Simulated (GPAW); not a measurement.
```xyz
8
Lattice="6.9546 0.0000 0.0000 0.0000 6.9546 0.0000 0.0000 0.0000 4.2176" Properties=species:S:1:pos:R:3 pbc="T T T"
Ba     3.4773     3.4773     0.0000
Ba     0.0000     0.0000     0.0000
S      4.7144     5.7175     2.0042
S      5.7175     2.2402     2.2135
S      2.2402     1.2371     2.0042
S      1.2371     4.7144     2.2135
S      3.4773     0.0000     0.8921
S      0.0000     3.4773     3.3256
```

Method of the run: PBEsol, GPAW PAW datasets PBEsol (made by gpaw-setup) (plane waves; GPAW).

The set-up and first iterations of a GPAW log for BaS3 (P-42_1m, 8 atoms in the cell):

```
Input parameters:
  convergence: {bands: -6,
                density: 1e-05,
                energy: 1e-05}
  kpts: [3 3 5]
  maxiter: 120
  mode: {ecut: 550,
         name: pw}
  nbands: -8
  occupations: {name: fermi-dirac,
                width: 0.0}
  symmetry: {symmorphic: False,
             tolerance: 0.0005}
  xc: PBEsol

species:
  Ba:
    name: Barium
    Z: 56.0
    valence: 10
    core: 46
    charge: 0.0
    file: Ba.PBEsol.gz

    # Using partial waves for Ba as LCAO basis

  S:
    name: Sulfur
    Z: 16.0
    valence: 6
    core: 10
    charge: 0.0
    file: S.PBEsol.gz

    # Using partial waves for S as LCAO basis

Reference energy: -507422.652033  # eV

Spin-paired calculation

Convergence criteria:
 Maximum [total energy] change in last 3 cyles: 1e-05 eV / valence electron
 Maximum integral of absolute [dens]ity change: 1e-05 electrons / valence electron
   [... lines left out ...]
  External potential:
    NoExternalPotential

XC parameters: PBEsol with 2 nearest neighbor stencil

Number of atoms: 8
Number of atomic orbitals: 34
Number of bands in calculation: 36
Number of valence electrons: 56
Bands to converge: 30

Density initialized from atomic densities
  34 bands from LCAO basis set
  2 bands from random numbers

Atomic positions and initial magnetic moments

Positions:
   0 Ba     3.477315    3.477315    0.000000    ( 0.0000,  0.0000,  0.0000)
   1 Ba     0.000000    0.000000    0.000000    ( 0.0000,  0.0000,  0.0000)
   2 S      4.714405    5.717540    2.004175    ( 0.0000,  0.0000,  0.0000)
   3 S      5.717540    2.240225    2.213454    ( 0.0000,  0.0000,  0.0000)
   4 S      2.240225    1.237090    2.004175    ( 0.0000,  0.0000,  0.0000)
   5 S      1.237090    4.714405    2.213454    ( 0.0000,  0.0000,  0.0000)
   6 S      3.477315    0.000000    0.892071    ( 0.0000,  0.0000,  0.0000)
   7 S      0.000000    3.477315    3.325558    ( 0.0000,  0.0000,  0.0000)

Unit cell:
           periodic     x           y           z      points  spacing
  1. axis:    yes    6.954630    0.000000    0.000000    40     0.1739
  2. axis:    yes    0.000000    6.954630    0.000000    40     0.1739
  3. axis:    yes    0.000000    0.000000    4.217629    24     0.1757

  Lengths:   6.954630   6.954630   4.217629
  Angles:   90.000000  90.000000  90.000000

Effective grid spacing dv^(1/3) = 0.1745
     iter     time        total  log10-change:
                         energy   eigst   dens
iter:   1 --:--:--   -39.702010   +0.26
iter:   2 --:--:--   -39.843794   -0.91  -1.08
iter:   3 --:--:--   -39.468383   -1.43  -1.13
iter:   4 --:--:--   -39.443888   -1.64  -1.29
iter:   5 --:--:--   -39.330176   -2.14  -1.57
iter:   6 --:--:--   -39.331998   -3.05  -2.14
iter:   7 --:--:--   -39.332798   -3.21  -2.20
iter:   8 --:--:--   -39.325693   -3.38  -2.25
iter:   9 --:--:--   -39.325578   -4.60  -2.79
iter:  10 --:--:--   -39.326061c  -4.18  -2.82
iter:  11 --:--:--   -39.325298   -4.65  -2.80
iter:  12 --:--:--   -39.325271   -5.41  -3.10
iter:  13 --:--:--   -39.325244c  -5.23  -3.35
iter:  14 --:--:--   -39.325199c  -5.78  -3.44
iter:  15 --:--:--   -39.325199c  -6.73  -3.99
iter:  16 --:--:--   -39.325202c  -6.63  -4.01
iter:  17 --:--:--   -39.325199c  -6.63  -4.00
iter:  18 --:--:--   -39.325199c  -7.28  -4.24
iter:  19 --:--:--   -39.325199c  -7.86c -4.34
```

Will this run converge, and how will it end?

The run converged in 29 iterations. Its thresholds were met; that alone does not show that basis and mesh suffice. It ends on: free energy E − TS (from the program's reference atoms) -39.3252 eV; top of the valence band (on the code's own zero) 5.83 eV; gap on the k-point mesh 1.33 eV; pressure -1.78 GPa; largest force (vector length) 0.255 eV/Å. The log goes on:

```
iter:  20 --:--:--   -39.325198c  -7.78c -4.39
iter:  21 --:--:--   -39.325198c  -8.90c -4.65
iter:  22 --:--:--   -39.325198c  -9.03c -4.70
iter:  23 --:--:--   -39.325198c  -9.07c -4.75
iter:  24 --:--:--   -39.325198c  -9.70c -4.81
iter:  25 --:--:--   -39.325198c  -9.37c -4.84
iter:  26 --:--:--   -39.325198c  -9.42c -4.88
iter:  27 --:--:--   -39.325198c  -9.40c -4.93
iter:  28 --:--:--   -39.325198c -10.31c -4.99
iter:  29 --:--:--   -39.325198c  -8.94c -5.02c
Converged after 29 iterations.

Dipole moment: (0.000000, 0.000000, -0.000000) |e|*Ang

Energy contributions relative to reference atoms: (reference = -507422.652033)

Kinetic:        +27.165368
Potential:      -24.832959
External:        +0.000000
XC:             -42.051487
Entropy (-ST):   +0.000000
Local:           +0.393880
SIC:             +0.000000
--------------------------
Free energy:    -39.325198
Extrapolated:   -39.325198

Showing only first 2 kpts
 Kpt  Band  Eigenvalues  Occupancy
  0    26      5.82779    2.00000
  0    27      5.82779    2.00000
  0    28      7.16114    0.00000
  0    29      7.19629    0.00000

  1    26      5.57250    2.00000
  1    27      5.57250    2.00000
  1    28      7.17444    0.00000
  1    29      7.67143    0.00000

Fermi level: 6.49446

Gap: 1.333 eV
Transition (v -> c):
  (s=0, k=0, n=27, [0.00, 0.00, 0.00]) -> (s=0, k=0, n=28, [0.00, 0.00, 0.00])
No difference between direct/indirect transitions
   [... lines left out ...]
  1 Ba   -0.00000   -0.00000    0.00000
  2 S     0.15918   -0.15918    0.12011
  3 S    -0.15918   -0.15918   -0.12011
  4 S    -0.15918    0.15918    0.12011
  5 S     0.15918    0.15918   -0.12011
  6 S     0.00000   -0.00000   -0.23265
  7 S     0.00000    0.00000    0.23265

Stress tensor:
     0.011004     0.000000     0.000000
     0.000000     0.011004    -0.000000
     0.000000    -0.000000     0.011242
Stress (GPa, Voigt): [ 1.763   1.763   1.8012 -0.      0.      0.    ]
```

For comparison: a first run was changed to give this one (lattice scaled by 0.98), and from it to this one the free energy falls by 30.1 meV/atom, the pressure goes from -4.27 to -1.78 GPa, the largest force goes from 0.350 to 0.255 eV/Å and the gap on the mesh goes from 1.287 to 1.333 eV.

The starting cell comes from a database of computed structures (which also holds hypothetical and non-ambient phases and stackings), without a prior relaxation at this level. Its lattice was rescaled by a random factor within 2.5 % of one. For this run, on top of that: lattice scaled by 0.98.

The run was DFT PBEsol, plane waves, GPAW PAW datasets PBEsol (made by gpaw-setup). Main settings of its input:

mode: pw
ecut: 550 eV
xc: PBEsol
kpts: 3 3 5
mesh shift (steps): 0 0 0
occupations.name: fermi-dirac
occupations.width: 0 eV
nbands: -8
convergence.density: 1e-05 e/electron
convergence.energy: 1e-05 eV/electron
convergence.bands: -6
symmetry.symmorphic: false
